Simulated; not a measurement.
# Competing hops of interstitial O in zinc-blende BAs, charge state -2

Consider interstitial O in zinc-blende BAs, charge state -2. Computed with PBE, PAW (plane waves to 420 eV).

Cell of 64 host sites held at the relaxed PBE lattice; one k-point at (0.250, 0.250, 0.250); Fermi-Dirac width 0.01 eV, spin-restricted; finite-size errors left in. Energies are static. The charge state is imposed; whether it is stable for some Fermi level was not computed. Sites that were not tried may lie lower.

Barriers: single points on a 2×2×2 k-point mesh shifted by half a step at the bands' geometries (in the table they differ from the bands' own by up to 0.25 eV, and are uncertain by at least as much).

```tsv
Route	Start site over the lowest site run (eV)	Hop (Å)	Forward barrier (eV)	Backward barrier (eV)	Neighbours at the start	Neighbours at the saddle	Saddle order	Forward, on the band's own sampling (eV)
a concerted move, in which O travels most (a rearrangement that moves the defect's centre by under 1 Å)	0.00	0.96	1.54	1.54	As at 1.78; B at 1.38 Å	As at 2.02, As at 2.03; B at 1.40 Å	not checked, on a symmetry element	1.29
```

Paths come from nudged elastic bands with a climbing image.  A band can be held on a symmetry element, so unchecked saddle points there may be too high. A further band (a concerted move, in which O travels most, 1.64 Å) gave 1.70 eV forward on its own sampling, where the single k-point makes its equivalent end sites differ in energy, and 1.35 eV on the 2×2×2 mesh, but a shoulder points to a second hump between its images, so it is not taken as a result. A further band (a concerted move, in which O travels most, 1.84 Å) gave 1.29 eV forward on its own sampling and 1.54 eV on the 2×2×2 mesh, but a shoulder points to a second hump between its images, so it is not taken as a result.
